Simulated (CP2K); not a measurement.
**A short convergence ladder for SiO2 (Fd-3m, 6 atoms in the cell)**

```
SiO2
1.0
    5.20553     0.00000     0.00000
    2.60277     4.50812     0.00000
    2.60277     1.50271     4.25030
Si O
2 4
Direct
  0.25000   0.25000   0.25000
  0.00000   0.00000   0.00000
  0.12500   0.12500   0.62500
  0.12500   0.62500   0.12500
  0.12500   0.12500   0.12500
  0.62500   0.12500   0.12500
```

Base method: LDA (Pade form), GPW, DZVP-MOLOPT-SR-GTH basis, GTH-PADE potentials (GTH_POTENTIALS) (CP2K).

Base settings: CUTOFF = 450 Ry; REL_CUTOFF = 50 Ry; KPOINTS/SCHEME = MONKHORST-PACK 3 3 3; XC_FUNCTIONAL = PADE; Si/BASIS_SET = DZVP-MOLOPT-SR-GTH; Si/POTENTIAL = GTH-PADE-q4; O/BASIS_SET = DZVP-MOLOPT-SR-GTH; O/POTENTIAL = GTH-PADE-q6; METHOD = GPW; EPS_DEFAULT = 1e-10.

**The size of a vacancy's supercell**

On SiO₂ (Fd-3m, 6 atoms in the cell), and larger cells.

In this ladder: SMEAR/METHOD = FERMI_DIRAC; ELECTRONIC_TEMPERATURE = 580.23 K.

Steps: 1 x 1 x 1 supercell, one Si atom taken out, nothing relaxed; 2 x 1 x 1 supercell, one Si atom taken out, nothing relaxed; then 2 x 2 x 1 and 2 x 2 x 2 in the same way. The k-mesh goes from 3 to 2 points along each doubled axis, so it gets somewhat denser in effect. No starting moments were set and no spin-polarised state was tried, though the oxygen dangling bonds around the vacancy may favour a magnetic state of lower energy.

Only quantities that move along the ladder and can be compared are tabulated.

```csv
atoms,energy of the cell with the vacancy less the whole one (holds the removed atom on the program's zero: only its change counts) (eV)
6,124.489
12,125.105
24,125.530
48,125.784
```

Smallest size that holds the energy of the cell with the vacancy less the whole one (holds the removed atom on the program's zero: only its change counts) within 0.1 eV: not settled: the last two steps still differ by 0.25 eV, over half the tolerance, so the ladder does not show it.

On the base run: the starting cell comes from a database of computed structures (which also holds hypothetical and non-ambient phases and stackings), without a prior relaxation at this level. Its lattice was rescaled by up to half a per cent. Values carry the incompleteness of an atom-centred basis.
